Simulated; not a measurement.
# K2S: response to strain

Consider K$_{2}$S in the anti-fluorite structure (space group Fm-3m, No. 225).

```
CELL_PARAMETERS angstrom
      0.00000     3.73105     3.73105
      3.73105     0.00000     3.73105
      3.73105     3.73105     0.00000
ATOMIC_POSITIONS crystal
  S  0.00000 0.00000 0.00000
  K  0.25000 0.25000 0.25000
  K  0.75000 0.75000 0.75000
```

Cartesian axes are those of the cell as printed.

Strains are applied to the cell and any free atomic positions relax; under biaxial strain the out-of-plane vector relaxes too; under stress the whole cell relaxes.

The values are results of Kohn–Sham DFT with the PBE functional, run with PAW and 420 eV plane waves, without spin-orbit coupling, not measurements.

Notes on the quantities. energy relative to the base: free energy F.

| variant | band gap | shortest interatomic distance | gap character | energy relative to the base |
|---|---|---|---|---|
| base | 2.32 eV | 3.231 Å | – | 0 meV/atom |
| biaxial strain −0.94 %, plane normal [001], relaxed out of plane | 2.34 eV | 3.217 Å | indirect, M → Γ | +0.8 meV/atom |
| biaxial strain +0.61 %, plane normal [001], relaxed out of plane | (withheld) | 3.241 Å | indirect, X → Γ | +0.3 meV/atom |
| biaxial strain +1.11 %, plane normal [110], relaxed out of plane | (withheld) | 3.231 Å | indirect, X → Γ | +0.9 meV/atom |
| biaxial strain +1.29 %, plane normal [110], relaxed out of plane | 2.25 eV | 3.231 Å | indirect, X → Γ | +1.2 meV/atom |
| uniaxial strain ε_xx = −3.11 % | 2.38 eV | 3.198 Å | indirect, X → Γ | +3.7 meV/atom |
| uniaxial strain ε_xx = +1.54 % | 2.27 eV | 3.248 Å | indirect, M → Γ | +0.8 meV/atom |
| uniaxial stress, 1 GPa tension along z | 2.24 eV | (withheld) | indirect, M → Γ | +3.6 meV/atom |
| uniaxial stress, 2 GPa compression along z | 2.35 eV | 3.197 Å | indirect, X → Γ | +15 meV/atom |
| tensor shear ε_xy = +3.95 % | 2.25 eV | 3.172 Å | indirect, X → Γ | +5.7 meV/atom |

Problem. Complete the table.

Solution. 
- biaxial strain +0.61 %, plane normal [001], relaxed out of plane, band gap: 2.29 eV
- biaxial strain +1.11 %, plane normal [110], relaxed out of plane, band gap: 2.26 eV
- uniaxial stress, 1 GPa tension along z, shortest interatomic distance: 3.253 Å

A biaxial case was relaxed in a doubled cell and then solved in the primitive one. Stability under load was not tested beyond the relaxation. k-point labels follow each cell's own Brillouin zone.
